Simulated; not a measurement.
A constructed model of the (111) surface of fcc Ni, ferromagnetic in the bulk, here in a mixed magnetic order, a layer of Fe in place of the third plane (bottom of the slab: a bare face, its two planes held)

Level of theory: PBE (plane waves to 420 eV, PAW).

Slab: 6 atoms, 10.3 Å thick at the start (thin: gaps and levels are the slab's own); k 17x17x1, smearing 0.1 eV, dipole-corrected; 2 atoms held, the rest relaxed; symmetry of the start imposed; spin-polarised, started with the Fe moment against those of Ni and ending with the two held Ni planes antiparallel to the Fe and the other Ni planes, so that moments partly cancel (not the ferromagnetic order); orders that need a larger cell were not tried, no spin-orbit, no U. In PBE and in this magnetic order it lies 0.17 eV a 1x1 cell over the lowest computed structure of the same composition (a layer of Fe in place of the second plane).

```yaml
work_function_of_the_top_face: 5.10 eV
energy_released_by_relaxation: 0.008 eV
magnetic_moment_of_the_cell: 3.19 μB
cost: roughly 9 core-minutes
```
